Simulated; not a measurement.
Data:

```
CELL_PARAMETERS angstrom
      0.00000     3.15948     3.15948
      3.15948     0.00000     3.15948
      3.15948     3.15948     0.00000
ATOMIC_POSITIONS crystal
  In 0.00000 0.00000 0.00000
  Sb 0.25000 0.25000 0.25000
```

All values below come from PBEsol with spin-orbit coupling, rigid bands (plane waves, PAW). Condition of this run: hydrostatic pressure 5 GPa with spin-orbit coupling (the target of the relaxation). How the cell was made: cell and atoms relaxed with PBEsol, then loaded as said. The zinc-blende structure is kept, though real InSb turns into a denser, metallic phase below this pressure.

Question: Is this a good metal at this level?

Answer: No, not in the zinc-blende structure. No gap is resolved on the 8×8×8 k-mesh (semilocal functionals such as PBEsol tend to close the small gap of InSb), and few carriers conduct, as in a semimetal or a zero-gap semiconductor. N(E_F) = 0.00102 states/eV a cell at 300 K and the Drude plasma energy along the best axis is 0.122 eV, far under that of a simple or noble metal.
